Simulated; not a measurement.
Start of a relaxation of (Zn,Mg,Cd)O alloy cell Cd3Mg2Zn3O8 (wurtzite start), prepared with a machine-learned potential:

```xyz
16
Lattice="6.8884 -0.0007 -0.0002 -0.0006 5.9523 0.0011 -0.0002 0.0010 5.4509" Properties=species:S:1:pos:R:3 pbc="T T T"
Zn     0.0540     1.9970    -0.0238
Cd     3.3986     1.9235    -0.0303
Mg     1.6279     4.9780     0.0060
Cd     5.2513     4.9581    -0.0438
Mg     1.6280     0.9655     2.7232
Zn     5.2512     1.0483     2.6950
Cd     3.4052     3.9913     2.6801
Zn     0.0452     3.9362     2.7070
O      0.0361     2.0171     2.0170
O      3.4126     1.7940     2.2183
O      1.5642     5.0475     2.0007
O      5.3144     5.0350     2.2064
O      1.5647     0.8797     4.7215
O      5.3145     1.1110     4.6923
O      3.2976     4.0790     4.9215
O      0.1583     3.8598     4.7162
```

All values below come from PBE (plane waves to 420 eV, PAW). Scalar-relativistic, without spin–orbit coupling. Its k-point mesh 3×4×4, Fermi–Dirac width 0.01 eV.

Held fixed: nothing of the cell; free forces relaxed under 0.03 eV/Å.

**Question.** What does it relax into, and how much energy is released?

**Answer.** The energy falls by 0.020 eV, and the end has space group P1.

```xyz
16
Lattice="6.9092 0.0026 -0.0018 0.0023 5.9025 0.0063 -0.0014 0.0057 5.4151" Properties=species:S:1:pos:R:3 pbc="T T T"
Zn     0.0498     1.9744    -0.0138
Cd     3.3958     1.8967    -0.0441
Mg     1.6539     4.9233     0.0021
Cd     5.2911     4.9248    -0.0538
Mg     1.6260     0.9620     2.6999
Zn     5.2522     1.0492     2.6741
Cd     3.4205     3.9704     2.6549
Zn     0.0445     3.9090     2.6906
O      0.0180     2.0011     2.0124
O      3.4179     1.7731     2.2128
O      1.5712     5.0018     1.9895
O      5.3322     4.9933     2.2001
O      1.5599     0.8741     4.6948
O      5.3229     1.1296     4.6733
O      3.3354     4.0585     4.9016
O      0.1720     3.8345     4.6936
```
